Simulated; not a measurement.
Start of a relaxation of fcc Au (0 0 1) on zinc-blende InP (0 0 1) (film strained to the substrate, faces as cut), prepared with a machine-learned potential:

```yaml
crystal:
  lattice:
    - [4.21436, 0.00000, -0.00122]
    - [0.00000, 4.21436, 0.01729]
    - [-0.36046, -0.93002, 28.98167]
  atoms:
    - { symbol: In, position: [0.01237, 0.05247, 0.18430] }
    - { symbol: In, position: [0.50709, 0.53582, 0.08084] }
    - { symbol: In, position: [0.02683, 0.09273, 0.39162] }
    - { symbol: In, position: [0.52314, 0.57171, 0.28792] }
    - { symbol: In, position: [0.53461, 0.62529, 0.49510] }
    - { symbol: P, position: [0.00582, 0.54377, 0.13365] }
    - { symbol: P, position: [0.43781, 0.03619, 0.02930] }
    - { symbol: P, position: [0.02695, 0.58276, 0.33946] }
    - { symbol: P, position: [0.51785, 0.06126, 0.23626] }
    - { symbol: P, position: [0.03396, 0.55117, 0.54583] }
    - { symbol: P, position: [0.52994, 0.10460, 0.44226] }
    - { symbol: Au, position: [0.23337, 0.34574, 0.68275] }
    - { symbol: Au, position: [0.72051, 0.84876, 0.68205] }
    - { symbol: Au, position: [0.74155, 0.35108, 0.61115] }
    - { symbol: Au, position: [0.21853, 0.86258, 0.61173] }
    - { symbol: Au, position: [0.23674, 0.36967, 0.82392] }
    - { symbol: Au, position: [0.73386, 0.87233, 0.82391] }
    - { symbol: Au, position: [0.73154, 0.35726, 0.75329] }
    - { symbol: Au, position: [0.22853, 0.85576, 0.75327] }
    - { symbol: Au, position: [0.27345, 0.37427, 0.96488] }
    - { symbol: Au, position: [0.79109, 0.90044, 0.96705] }
    - { symbol: Au, position: [0.74731, 0.38741, 0.89489] }
    - { symbol: Au, position: [0.23967, 0.87443, 0.89460] }
```

Method: PBE (plane waves to 420 eV, PAW). No spin–orbit coupling; the runs are not spin-polarised. Its k-point mesh 7×7×1, Fermi–Dirac width 0.05 eV.

Held fixed: cell quantities a, b, gamma; free forces relaxed under 0.04 eV/Å.

Question: What does it relax into, and how much energy is released?

Answer: The energy falls by 0.520 eV, and the end has space group P1.

```yaml
crystal:
  lattice:
    - [4.21393, 0.00002, -0.06014]
    - [-0.00023, 4.21437, -0.01432]
    - [-0.76574, -1.14593, 28.62308]
  atoms:
    - { symbol: In, position: [0.90639, 0.99117, 0.18232] }
    - { symbol: In, position: [0.37751, 0.46493, 0.07812] }
    - { symbol: In, position: [0.96450, 0.05287, 0.39075] }
    - { symbol: In, position: [0.43566, 0.52197, 0.28654] }
    - { symbol: In, position: [0.49984, 0.58673, 0.49573] }
    - { symbol: P, position: [0.89199, 0.47554, 0.12981] }
    - { symbol: P, position: [0.36126, 0.94785, 0.02259] }
    - { symbol: P, position: [0.95016, 0.53746, 0.33830] }
    - { symbol: P, position: [0.42090, 0.00649, 0.23412] }
    - { symbol: P, position: [0.01246, 0.58757, 0.54799] }
    - { symbol: P, position: [0.47905, 0.07024, 0.44271] }
    - { symbol: Au, position: [0.29485, 0.38881, 0.68324] }
    - { symbol: Au, position: [0.78049, 0.88515, 0.68308] }
    - { symbol: Au, position: [0.76265, 0.35006, 0.61144] }
    - { symbol: Au, position: [0.26944, 0.89663, 0.61037] }
    - { symbol: Au, position: [0.32563, 0.41549, 0.82534] }
    - { symbol: Au, position: [0.81990, 0.91708, 0.82459] }
    - { symbol: Au, position: [0.81083, 0.40239, 0.75371] }
    - { symbol: Au, position: [0.30065, 0.90124, 0.75446] }
    - { symbol: Au, position: [0.35551, 0.44197, 0.96301] }
    - { symbol: Au, position: [0.85147, 0.95306, 0.98029] }
    - { symbol: Au, position: [0.84069, 0.43304, 0.89523] }
    - { symbol: Au, position: [0.34069, 0.92979, 0.89632] }
```
